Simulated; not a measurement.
An input (PBE, PAW, 420 eV (scalar-relativistic without spin-orbit coupling), earlier PAW set):

Input:
```yaml
crystal:
  lattice:
    - [4.9715908952, 0, 0]
    - [-2.4857954476, 4.3055240125, 0]
    - [0, 0, 5.9698122881]
  atoms:
    - { symbol: Si, position: [0.3333333333, 0.6666666667, 0.9607387536] }
    - { symbol: Si, position: [0.6666666667, 0.3333333333, 0.4607387536] }
    - { symbol: Te, position: [0.3333333333, 0.6666666667, 0.4140612464] }
    - { symbol: Te, position: [0.6666666667, 0.3333333333, 0.9140612464] }
basis: { ecutwfc: 420, ecutrho_ratio: 4, xc_grid: 2, fft_grid_basis: typed }
kpoints: { mp_grid: { grid: [11, 11, 8] } }
hamiltonian:
  xc: pbe
  dispersion: none
  pseudopotentials: { paw: { folder: ./paw }, kind: paw }
scf: { occupations: { method: fermi_dirac, width: 0.05 }, convergence: { dr2_threshold: 0.0000000004 } }
output: { forces: true, stress: true }
checkpoint: { write: state.ck, write_every: 1000 }
```

Problem. Which symmetry and how many k-points will the program report, and about how many plane waves at Γ?

Solution. Space group P63mc (ITA 186) with 12 operations, k-points 80 of 968, and 2485 plane waves at Γ.

Stability against distortions was not tested. All final runs are without spin polarisation. The cell was made from SiC by this change: C → Te; the result is a hypothetical phase, not in the database extracts checked. SiTe changed shape or symmetry markedly on relaxing and may have left the parent's structure type.
